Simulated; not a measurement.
## A constructed model of the (0001) surface of hcp Ti, a layer of Mg in place of the second plane (bottom of the slab: a bare face, its two planes held)

Level of theory: PBE (plane waves to 420 eV, PAW).

Model: 6-atom slab, 11.4 Å thick at the start, 15x15x1 mesh, Fermi-Dirac 0.1 eV, dipole correction, 2 atoms held, the rest relaxed; held to the start's symmetry, so lower structures may exist; no spin, no spin-orbit, no U. It is one candidate, not shown to be the stable structure of the face.

work function of the top face: 4.26 eV
energy released by relaxation: 0.51 eV
cost: about 2.5 core-minutes (a rough figure)
